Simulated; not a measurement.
Consider GaP in the zinc blende structure (space group F-43m, No. 216; a = 5.506 Å). Axes: x, y, z lie along the cube axes.

The change: the symmetric strain tensor [0.0216 0.0030 0.0068; 0.0030 -0.0198 0.0076; 0.0068 0.0076 -0.0174]; the atoms relax in the strained cell.

Levels (PAW): PBE (420 eV, spin-orbit coupling left out); r2SCAN (500 eV, spin-orbit coupling left out); HSE06 (420 eV, no spin-orbit coupling); PBE+SOC (420 eV, spin-orbit coupling included).

One geometry, relaxed with PBE, under each level:

The valence-band top lists the three highest levels at Γ (Kramers pairs under SOC), from the VBM.

```csv
level,band gap,lowest conduction level above the VBM at special points,valence-band top at Γ,pressure
PBE,1.33 eV,R 1.34 eV; V 1.38 eV; Z 1.41 eV; X 1.43 eV,"0.00, -0.12, -0.32 eV",1.28 GPa
r2SCAN,(withheld),(withheld),–,(withheld)
HSE06,1.98 eV,R 2.15 eV; V 2.02 eV; Z 2.21 eV; Γ 2.47 eV,–,–
PBE+SOC,1.32 eV,R 1.34 eV; V 1.37 eV; Z 1.40 eV; X 1.42 eV,"0.00, -0.13, -0.34 eV",1.26 GPa
```

**Question.** Give the withheld r2SCAN results.

**Answer.** 
- r2SCAN, band gap: 1.56 eV
- r2SCAN, lowest conduction level above the VBM at special points: R 1.69 eV; V 1.62 eV; Z 1.76 eV; X 1.78 eV
- r2SCAN, pressure: -1.18 GPa

Single points use the geometry relaxed with PBE. Their cutoffs differ, which shifts pressures a little. HSE06 gaps are upper bounds (no full band path). Differences between runs with and without spin-orbit coupling are approximate. Whether these cells are dynamically stable was not tested. k-point labels follow each cell's own Brillouin zone.
